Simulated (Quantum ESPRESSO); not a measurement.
**Energy from pressure between two volumes: PbTe (I4mm, 2 atoms in the cell)**

```
CELL_PARAMETERS angstrom
      0.00000     3.22031     3.22031
      3.22031     0.00000     3.22031
      3.22031     3.22031     0.00000
ATOMIC_POSITIONS crystal
  Te 0.50776 0.50776 0.49224
  Pb 0.00000 0.00000 0.00000
```

Computed with PBE, PSlibrary ultrasoft (PBE) pseudopotentials (plane waves; Quantum ESPRESSO).

Settings: ecutwfc = 132 Ry; ecutrho = 792 Ry; occupations = smearing; smearing = fd; degauss = 0.0036749 Ry; potentials = {Te: Te.pbe-n-rrkjus_psl.1.0.0.UPF, Pb: Pb.pbe-dn-rrkjus_psl.1.0.0.UPF}; K_POINTS = automatic 3 3 3 0 0 0; conv_thr = 1e-10 Ry. This cutoff ends a ladder whose last two steps agree within 1 meV/atom.

The second cell is the first with its lattice scaled by 0.98, at the same fractional positions.

The starting cell has typed, rounded lattice constants, without a prior relaxation at this level. Its lattice was rescaled by up to half a per cent. One atom was moved a little off its site on purpose.

| cell | volume (Å³/atom) | pressure (GPa) | F less the first cell's (meV/atom) |
|---|---|---|---|
| first | 33.3959 | 2.64 | 0.00 |
| second | 31.4320 | 6.19 | ? |

Task: Estimate the energy of the second cell from the pressures, and the bulk modulus between the two volumes.

Result: With P = −dF/dV, the trapezoid gives ΔF ≈ −(P₁ + P₂)/2 · ΔV = −(4.415 GPa) · (-1.9639 Å³) = 54.12 meV/atom (1 eV/Å³ = 160.22 GPa). The modulus at fixed fractional positions is B = −ΔP/Δln V = 59 GPa, a mean over the interval; zero pressure lies outside it, so this is not the modulus at equilibrium. P(V) is curved, so the trapezoid lies high by about |ΔV|³·B·(1 + B′)/(12·V̄²) = 1.10 meV/atom for an assumed B′ = 4, which leaves 53.02 meV/atom. The runs gave 53.08 meV/atom, a miss of 0.06 meV/atom. Cases were kept where this miss is small, so the page shows the method and is no test of it.

Left out of this page: 15 runs of the series outside the window shown, repeating another row's setting, or not comparable.
